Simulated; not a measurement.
# cubic LaAlO3 (0 0 1) on monoclinic HfO2 (1 0 0) (film strained to the substrate, faces as cut)

A periodic stack without vacuum, cubic LaAlO3 (0 0 1) on monoclinic HfO2 (1 0 0) (film strained to the substrate, faces as cut): substrate slab O20Hf8, film La6Al6O18, surface cells [[0, 1], [-1, 0]] and [[-1, 1], [-1, -1]], film strained by -3.3 and -0.7 %, faces O/O and AlO/LaO as cut (the substrate slab has four O atoms more than HfO2, some of which bind in peroxide-like O–O pairs at its faces; the holes that remain in the O 2p bands leave the stack without a gap).

The start was prepared with a machine-learned potential, and the result is one local minimum, with the in-plane cell held and forces under 0.04 eV/Å; the film can end far from its bulk form.

Computed with PBE (plane waves to 420 eV, PAW). Spin–orbit coupling is left out; the runs are not spin-polarised. Its k-point mesh 4×5×1, Fermi–Dirac width 0.05 eV.

```
Quantity                                                                                                           Value
--------------------------------------------------------------------------------  --------------------------------------
interface area                                                                                                   27.9 Å²
period                                                                                                           24.63 Å
gaps between the outermost planes at the two interfaces                                                  2.03 and 1.58 Å
La–O contacts across the interfaces within 1.22 times the sum of covalent radii                           6, mean 2.64 Å
Hf–La contacts across the interfaces within 1.22 times the sum of covalent radii                          5, mean 4.14 Å
Al–O contacts across the interfaces within 1.22 times the sum of covalent radii                           2, mean 2.04 Å
two interfaces                                                                                                    unlike
```

```yaml
crystal:
  lattice:
    - [5.35251, 0.00000, -0.02633]
    - [0.00007, 5.21201, 0.00575]
    - [0.77383, 1.76467, 24.63037]
  atoms:
    - { symbol: O, position: [0.37435, 0.86076, 0.06878] }
    - { symbol: O, position: [0.86439, 0.93825, 0.04492] }
    - { symbol: O, position: [0.31057, 0.37920, 0.03973] }
    - { symbol: O, position: [0.84383, 0.66467, 0.06685] }
    - { symbol: Hf, position: [0.19889, 0.54655, 0.10112] }
    - { symbol: Hf, position: [0.67216, 0.44575, 0.20205] }
    - { symbol: Hf, position: [0.16110, 0.02526, 0.20134] }
    - { symbol: Hf, position: [0.65233, 0.97261, 0.11505] }
    - { symbol: O, position: [0.15355, 0.79488, 0.27607] }
    - { symbol: O, position: [0.49111, 0.13866, 0.24705] }
    - { symbol: O, position: [0.99067, 0.29892, 0.24663] }
    - { symbol: O, position: [0.65565, 0.62159, 0.27688] }
    - { symbol: O, position: [0.41278, 0.25257, 0.14872] }
    - { symbol: O, position: [0.42086, 0.73008, 0.17090] }
    - { symbol: O, position: [0.90986, 0.76879, 0.17024] }
    - { symbol: O, position: [0.90818, 0.26185, 0.14433] }
    - { symbol: Hf, position: [0.98194, 0.48682, 0.31593] }
    - { symbol: Hf, position: [0.49880, 0.37128, 0.40829] }
    - { symbol: Hf, position: [0.99847, 0.95404, 0.40876] }
    - { symbol: Hf, position: [0.48064, 0.90501, 0.31519] }
    - { symbol: O, position: [0.17947, 0.85391, 0.48189] }
    - { symbol: O, position: [0.32346, 0.05287, 0.44937] }
    - { symbol: O, position: [0.82099, 0.24095, 0.45015] }
    - { symbol: O, position: [0.67335, 0.41632, 0.48208] }
    - { symbol: O, position: [0.21545, 0.18925, 0.35320] }
    - { symbol: O, position: [0.24743, 0.66634, 0.37656] }
    - { symbol: O, position: [0.74891, 0.67975, 0.37727] }
    - { symbol: O, position: [0.71659, 0.17380, 0.35325] }
    - { symbol: La, position: [0.18073, 0.33068, 0.64228] }
    - { symbol: La, position: [0.68106, 0.83114, 0.64250] }
    - { symbol: Al, position: [0.18950, 0.85870, 0.56445] }
    - { symbol: Al, position: [0.69022, 0.35820, 0.56448] }
    - { symbol: O, position: [0.93574, 0.10520, 0.56771] }
    - { symbol: O, position: [0.44391, 0.60995, 0.56886] }
    - { symbol: O, position: [0.43566, 0.10829, 0.57030] }
    - { symbol: O, position: [0.94464, 0.60457, 0.56615] }
    - { symbol: O, position: [0.16709, 0.82543, 0.64617] }
    - { symbol: O, position: [0.69228, 0.33731, 0.64615] }
    - { symbol: La, position: [0.16093, 0.27778, 0.80323] }
    - { symbol: La, position: [0.66005, 0.77747, 0.80517] }
    - { symbol: Al, position: [0.17082, 0.80480, 0.72427] }
    - { symbol: Al, position: [0.66926, 0.30429, 0.72429] }
    - { symbol: O, position: [0.94786, 0.08281, 0.72617] }
    - { symbol: O, position: [0.39125, 0.52550, 0.72360] }
    - { symbol: O, position: [0.44933, 0.02591, 0.72140] }
    - { symbol: O, position: [0.89185, 0.58130, 0.72896] }
    - { symbol: O, position: [0.17834, 0.78856, 0.80384] }
    - { symbol: O, position: [0.63964, 0.26996, 0.80382] }
    - { symbol: La, position: [0.11412, 0.21020, 0.96294] }
    - { symbol: La, position: [0.58375, 0.69944, 0.97576] }
    - { symbol: Al, position: [0.14569, 0.75099, 0.88373] }
    - { symbol: Al, position: [0.64858, 0.25343, 0.88455] }
    - { symbol: O, position: [0.86709, 0.97259, 0.88073] }
    - { symbol: O, position: [0.43331, 0.53843, 0.88436] }
    - { symbol: O, position: [0.36426, 0.03856, 0.88759] }
    - { symbol: O, position: [0.93462, 0.46965, 0.87649] }
    - { symbol: O, position: [0.12644, 0.71956, 0.95984] }
    - { symbol: O, position: [0.66886, 0.25064, 0.96137] }
```
